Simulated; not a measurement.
Worked example: self-consistent single point of Li₂Al (Cm, 6 atoms in the cell) in the unnamed code.

Method of the run: PBEsol, default PAW files made with PBE (plane waves; the unnamed code).

The change in words: lattice scaled by 0.98; kpoints.mp_grid.grid: 8 8 8 → 7 7 7; scf.occupations.width: 0.1 eV → 0.05 eV. Reference geometry:
```xyz
6
Lattice="2.2992 -4.8477 0.0000 2.2992 4.8477 0.0000 0.0000 0.0000 4.4442" Properties=species:S:1:pos:R:3 pbc="T T T"
Li     2.2992     2.5073     1.1610
Li     2.2992    -2.5073     3.3331
Li     2.2992    -0.8712     1.1110
Li     2.2992     0.8712     3.3331
Al     2.2992    -4.1208     1.1110
Al     2.2992     4.1208     3.3331
```

Reference input (self-consistent single point, DFT, PBEsol, plane waves, default PAW files made with PBE): basis.ecutwfc = 420 eV; kpoints.mp_grid.grid = 8 8 8; hamiltonian.xc = pbesol; hamiltonian.pseudopotentials = {kind: paw} (the program's default PAW files); scf.occupations.method = gaussian; scf.occupations.width = 0.1 eV. This run's input differs from it in these lines:

Unnamed-code input:
```diff
@@ -3,5 +3,5 @@
   lattice:
-    - [2.299167, -4.847740, 0.000000]
-    - [2.299167, 4.847740, 0.000000]
-    - [0.000000, 0.000000, 4.444193]
+    - [2.253184, -4.750785, 0.000000]
+    - [2.253184, 4.750785, 0.000000]
+    - [0.000000, 0.000000, 4.355309]
   atoms:
@@ -16,3 +16,3 @@
 kpoints:
-  mp_grid: { grid: [8, 8, 8] }
+  mp_grid: { grid: [7, 7, 7] }
 hamiltonian:
@@ -21,3 +21,3 @@
 scf:
-  occupations: { method: gaussian, width: 0.1 }
+  occupations: { method: gaussian, width: 0.05 }
 output:
```

Output, abridged:

```
SCF iter   1: F=—  HF=-1862.019270 eV  |F-HF|=—  |Δ(HF+E_count)|=         —  Δρ=2.26e-3  dr2=6.50e-3  ethr=1.77e-3  ⟨swp⟩=6.4  Hψ=9587  notcnv=0  defer=7
all-band conjugate gradients solve this SCF's bands
preconditioner: auto → Kerker (q_TF=auto, 2.074 Å⁻¹)
SCF iter   2: F=—  HF=-1862.015680 eV  |F-HF|=—  |Δ(HF+E_count)|=   3.59e-3  Δρ=1.29e-3  dr2=2.71e-3  ethr=3.61e-5  ⟨swp⟩=1.1  Hψ=2337  notcnv=0  defer=31
SCF iter   3: F=—  HF=-1862.014519 eV  |F-HF|=—  |Δ(HF+E_count)|=   1.16e-3  Δρ=2.63e-4  dr2=1.40e-4  ethr=1.51e-5  ⟨swp⟩=2.7  Hψ=2293  notcnv=0  defer=31
SCF iter   4: F=—  HF=-1862.014481 eV  |F-HF|=—  |Δ(HF+E_count)|=   3.77e-5  Δρ=4.42e-5  dr2=3.61e-6  ethr=7.77e-7  ⟨swp⟩=2.4  Hψ=1738  notcnv=0  defer=31
SCF iter   5: F=—  HF=-1862.014517 eV  |F-HF|=—  |Δ(HF+E_count)|=   3.61e-5  Δρ=1.08e-5  dr2=1.44e-7  ethr=2.01e-8  ⟨swp⟩=2.4  Hψ=1964  notcnv=0  defer=31
SCF iter   6: F=-1862.014517 eV  HF=-1862.014517 eV  |F-HF|=2.14e-9  |Δ(HF+E_count)|=   3.46e-8  Δρ=1.26e-6  dr2=3.57e-9  ethr=5.56e-10  ⟨swp⟩=7.1  Hψ=6693  notcnv=0
SCF 1 converged in 6 iterations: F = -1862.014517 eV  dr2 = 3.57e-9
Free energy (F): -1862.014517 eV
Internal energy: -1862.013499 eV  (E = F + TS)
E sigma→0 (E₀):  -1862.014008 eV
Entropy (-TS):   -0.001018 eV (-0.170 meV/atom)
Fermi energy:    3.730637 eV
--- Forces (eV/Å), atoms counted from 1 ---
  atom   1  Li    -0.00000000    -0.03575782    -0.16310682
  atom   2  Li     0.00000000     0.03271818     0.01250887
  atom   3  Li     0.00000000    -0.01270181     0.00236462
  atom   4  Li    -0.00000000     0.01020503     0.04828177
  atom   5  Al     0.00000000     0.20952416     0.01055130
  atom   6  Al     0.00000000    -0.20398779     0.08940072
--- Stress (GPa, compression-positive) ---
        1.162637       0.000000       0.000000
        0.000000       1.805433       0.077202
        0.000000       0.077202       2.034276
  P = ⅓ Tr σ = 1.6674 GPa (16.674 kbar)
  The stress holds the Pulay correction. Without it, at fixed plane waves, as pw.x and ABINIT print it: P = 1.6454 GPa
```

The run converged in 6 iterations. Against the reference run the free energy stays essentially unchanged (within 1 meV/atom), the pressure goes from -0.59 to 1.67 GPa and the largest force goes from 0.145 to 0.223 eV/Å. The lattice, k-mesh and smearing all changed at once, and neither mesh is shown to be converged for this metal, so these differences aren't the effect of compression alone. The nearly equal energies don't mean that compression costs no energy.

The starting cell comes from a database of computed structures (which also holds hypothetical and non-ambient phases and stackings), without a prior relaxation at this level. Its lattice was rescaled by up to half a per cent. One atom was moved a little off its site on purpose. For this run, on top of that: lattice scaled by 0.98. The unnamed code's pressure includes its estimate of the finite-basis (Pulay) stress.
